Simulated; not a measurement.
**W: energy against strain**

W (bcc, Im-3m, 16.136 Å³/atom at rest, cube axes along x, y and z) under a strain ε along a cube axis (axis z), the other axes held. PBE in a plane-wave DFT program (PAW, default set), 420 eV, 29×29×29 Γ-centred mesh, Fermi-Dirac smearing 0.10 eV; ions are relaxed within the symmetry of each cell.

Here s stands for strain and y for E less E0.

| strain (%) | E less E0 (meV/atom) |
|---|---|
| -3.00 | ? |
| -1.50 | 5.93 |
| -1.00 | 2.60 |
| -0.50 | 0.63 |
| 0.00 | 0.00 |
| 0.50 | 0.64 |
| 1.00 | 2.53 |
| 1.50 | 5.61 |

Question: Using a parabola, estimate the missing y at s = -3.00 from the other rows, showing the fit.

Answer: Least squares gives y = -0.003 - 0.0779·s + 2.5662·s². Residuals (row less fit): 0.042, -0.041, -0.047, 0.003, 0.040, 0.045, -0.044; standard error 0.053 (degrees of freedom: 4). Twice the quadratic coefficient over the volume, 2 × 2.5662 meV × 10⁴ × 0.1602 / 16.136 Å³, is the elastic constant C11 = 510 ± 5 GPa. At the withheld row, y = -0.003 - 0.0779 × (-3.0) + 2.5662 × (-3.0)² = 23.326 meV/atom. The calculation gives 24.63 meV/atom, 1.304 meV/atom above the prediction (5.3 % of the range of y in the table). The row lies outside the fitted rows, so this is an extrapolation. From the scatter of the fitted rows alone, a prediction at this place has a standard error of 0.203 meV/atom, so the miss is 6.4 times that.

One order more, fitted to all 13 runs of the series, follows each within 0.01, so the miss is the next term of a smooth law. In a metal these values are sensitive to mesh and smearing; energies are taken to zero smearing, stresses follow the free energy. Rows are the converged runs of the series near zero and its far end; series whose fitted rows scatter by over a few per cent of the range, as at a crossing or softening among them, aren't shown in this form. Most that stay on the fit to the last digits aren't either.
